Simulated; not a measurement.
A structure of tetragonal MoSi2 (1 1 0) on silicon (1 1 1) (film strained to the substrate, started from cuts of the bulks and a machine-learned relaxation; slabs Si40 and Mo12Si24, which can lie off the formulas) off equilibrium:

```yaml
crystal:
  lattice:
    - [7.73575, 0.00000, -0.00812]
    - [3.86787, 6.69935, 0.01994]
    - [-3.57387, 0.65482, 25.80313]
  atoms:
    - { symbol: Si, position: [0.09289, 0.20044, 0.04256] }
    - { symbol: Si, position: [0.80267, 0.16304, 0.03810] }
    - { symbol: Si, position: [0.19307, 0.62333, 0.03736] }
    - { symbol: Si, position: [0.91490, 0.57518, 0.04289] }
    - { symbol: Si, position: [0.28967, 0.12704, 0.12628] }
    - { symbol: Si, position: [0.79713, 0.12713, 0.12679] }
    - { symbol: Si, position: [0.29764, 0.62485, 0.12547] }
    - { symbol: Si, position: [0.80996, 0.62191, 0.12615] }
    - { symbol: Si, position: [0.98367, 0.78995, 0.15854] }
    - { symbol: Si, position: [0.48168, 0.78732, 0.15416] }
    - { symbol: Si, position: [0.98012, 0.28851, 0.16036] }
    - { symbol: Si, position: [0.47713, 0.28903, 0.15575] }
    - { symbol: Si, position: [0.02939, 0.77842, 0.25006] }
    - { symbol: Si, position: [0.52770, 0.77823, 0.24811] }
    - { symbol: Si, position: [0.02940, 0.27774, 0.25116] }
    - { symbol: Si, position: [0.52743, 0.27848, 0.24845] }
    - { symbol: Si, position: [0.70930, 0.44175, 0.27977] }
    - { symbol: Si, position: [0.21273, 0.44107, 0.28033] }
    - { symbol: Si, position: [0.70981, 0.94239, 0.27948] }
    - { symbol: Si, position: [0.21272, 0.94051, 0.28079] }
    - { symbol: Si, position: [0.75757, 0.43012, 0.37161] }
    - { symbol: Si, position: [0.26121, 0.42952, 0.37199] }
    - { symbol: Si, position: [0.75785, 0.93222, 0.37147] }
    - { symbol: Si, position: [0.26019, 0.93010, 0.37290] }
    - { symbol: Si, position: [0.44305, 0.09366, 0.40360] }
    - { symbol: Si, position: [0.94126, 0.09400, 0.40319] }
    - { symbol: Si, position: [0.44270, 0.59267, 0.40346] }
    - { symbol: Si, position: [0.94041, 0.59401, 0.40009] }
    - { symbol: Si, position: [0.49305, 0.08171, 0.49678] }
    - { symbol: Si, position: [0.98836, 0.08333, 0.49598] }
    - { symbol: Si, position: [0.49230, 0.57903, 0.49633] }
    - { symbol: Si, position: [0.98851, 0.58239, 0.49050] }
    - { symbol: Si, position: [0.16968, 0.74317, 0.52460] }
    - { symbol: Si, position: [0.67770, 0.74086, 0.52439] }
    - { symbol: Si, position: [0.17013, 0.25066, 0.52420] }
    - { symbol: Si, position: [0.67574, 0.24430, 0.52893] }
    - { symbol: Si, position: [0.13841, 0.69079, 0.60994] }
    - { symbol: Si, position: [0.82837, 0.67172, 0.61155] }
    - { symbol: Si, position: [0.16172, 0.35955, 0.60943] }
    - { symbol: Si, position: [0.74415, 0.23697, 0.61826] }
    - { symbol: Mo, position: [0.64154, 0.78540, 0.68977] }
    - { symbol: Mo, position: [0.98562, 0.11122, 0.69569] }
    - { symbol: Mo, position: [0.31025, 0.44915, 0.69575] }
    - { symbol: Mo, position: [0.85236, 0.43967, 0.77730] }
    - { symbol: Mo, position: [0.19450, 0.77010, 0.77948] }
    - { symbol: Mo, position: [0.52108, 0.10504, 0.77572] }
    - { symbol: Mo, position: [0.08348, 0.07562, 0.87385] }
    - { symbol: Mo, position: [0.41469, 0.40978, 0.87680] }
    - { symbol: Mo, position: [0.74137, 0.74673, 0.87284] }
    - { symbol: Mo, position: [0.29215, 0.73447, 0.96138] }
    - { symbol: Mo, position: [0.62456, 0.06829, 0.96154] }
    - { symbol: Mo, position: [0.95450, 0.40217, 0.95492] }
    - { symbol: Si, position: [0.97309, 0.78678, 0.69525] }
    - { symbol: Si, position: [0.30563, 0.11600, 0.68123] }
    - { symbol: Si, position: [0.62877, 0.46094, 0.68465] }
    - { symbol: Si, position: [0.63795, 0.11738, 0.68362] }
    - { symbol: Si, position: [0.97320, 0.44659, 0.69105] }
    - { symbol: Si, position: [0.30313, 0.78384, 0.68150] }
    - { symbol: Si, position: [0.19518, 0.43660, 0.78611] }
    - { symbol: Si, position: [0.52273, 0.77389, 0.77970] }
    - { symbol: Si, position: [0.85944, 0.10419, 0.78367] }
    - { symbol: Si, position: [0.85124, 0.77278, 0.78258] }
    - { symbol: Si, position: [0.19519, 0.10519, 0.78373] }
    - { symbol: Si, position: [0.52618, 0.43666, 0.78353] }
    - { symbol: Si, position: [0.41224, 0.07830, 0.87241] }
    - { symbol: Si, position: [0.74130, 0.41093, 0.86749] }
    - { symbol: Si, position: [0.08389, 0.74257, 0.86859] }
    - { symbol: Si, position: [0.07670, 0.41142, 0.86739] }
    - { symbol: Si, position: [0.41519, 0.74303, 0.87262] }
    - { symbol: Si, position: [0.73597, 0.07948, 0.86711] }
    - { symbol: Si, position: [0.63218, 0.73531, 0.97174] }
    - { symbol: Si, position: [0.95543, 0.06441, 0.95748] }
    - { symbol: Si, position: [0.29884, 0.39633, 0.96762] }
    - { symbol: Si, position: [0.29470, 0.06567, 0.97162] }
    - { symbol: Si, position: [0.62384, 0.40501, 0.96751] }
    - { symbol: Si, position: [0.95466, 0.74018, 0.95670] }
```

Calculation: PBE (plane waves to 420 eV, PAW). Spin–orbit coupling is left out; the runs are not spin-polarised. Its k-point mesh 4×4×1, Fermi–Dirac width 0.05 eV.

### Question
What forces act on the atoms (eV/Å, in the order given), and what is the pressure?

### Answer
```
atom      Fx      Fy      Fz
----  ------  ------  ------
Si1   -0.455  -0.378  -0.496
Si2   -0.498  -0.129   0.747
Si3    0.396   0.130   0.712
Si4    0.472   0.375  -0.604
Si5    0.029   0.144  -0.009
Si6   -0.099   0.040   0.314
Si7    0.150   0.015   0.408
Si8   -0.232  -0.052   0.179
Si9    0.173   0.069  -0.005
Si10   0.052  -0.106  -0.084
Si11  -0.121  -0.009   0.108
Si12  -0.005  -0.001   0.014
Si13  -0.020   0.009   0.065
Si14   0.144   0.023  -0.118
Si15   0.016   0.052   0.096
Si16  -0.081  -0.070  -0.143
Si17  -0.022  -0.017  -0.056
Si18   0.031  -0.034   0.007
Si19   0.002   0.038   0.015
Si20  -0.013   0.001  -0.049
Si21  -0.018   0.040   0.030
Si22  -0.003   0.016  -0.055
Si23  -0.033  -0.033  -0.015
Si24   0.051  -0.048   0.073
Si25   0.009   0.014   0.121
Si26   0.018  -0.003  -0.036
Si27  -0.075   0.015   0.146
Si28   0.064   0.006  -0.086
Si29   0.013  -0.084  -0.055
Si30   0.074  -0.041   0.152
Si31   0.050   0.029  -0.046
Si32  -0.152   0.092  -0.302
Si33   0.105   0.003  -0.184
Si34   0.026  -0.071  -0.117
Si35   0.180  -0.012  -0.141
Si36  -0.219   0.199  -0.547
Si37  -0.468   0.006   0.729
Si38  -0.247   0.366  -0.564
Si39  -0.320   0.266   0.401
Si40   0.053  -0.222  -0.397
Mo41   0.470  -0.403   1.445
Mo42  -0.131  -0.008   0.336
Mo43   0.005   0.311  -0.528
Mo44   0.058  -0.299   1.682
Mo45  -0.241  -0.244   0.825
Mo46   0.121   0.159   1.712
Mo47  -0.106   0.341  -1.383
Mo48  -0.006   0.202  -1.611
Mo49   0.222  -0.022  -1.264
Mo50  -0.520   0.394  -0.824
Mo51   0.480  -0.320  -0.926
Mo52   0.002  -0.031  -0.509
Si53  -0.158   0.075   0.025
Si54  -0.142  -0.565   0.614
Si55   0.297   0.607   0.668
Si56  -0.383  -0.732   0.294
Si57   0.272  -0.226   0.493
Si58   0.631   0.355   0.964
Si59   0.204  -0.036  -1.293
Si60  -0.082  -0.210  -0.389
Si61   0.279  -0.166  -1.070
Si62   0.077  -0.234  -0.784
Si63  -0.225  -0.215  -0.649
Si64  -0.234  -0.011  -0.912
Si65  -0.042  -0.013   0.486
Si66   0.455   0.218   1.123
Si67  -0.161   0.349   1.015
Si68  -0.401   0.126   1.247
Si69  -0.046   0.241   0.377
Si70   0.130  -0.109   1.158
Si71  -0.280   0.146  -0.677
Si72   0.078  -0.099  -0.192
Si73  -0.353  -0.611  -0.457
Si74   0.404  -0.204  -0.813
Si75   0.402   0.532  -0.298
Si76  -0.101   0.066  -0.093
```

Pressure: 1.45 GPa.
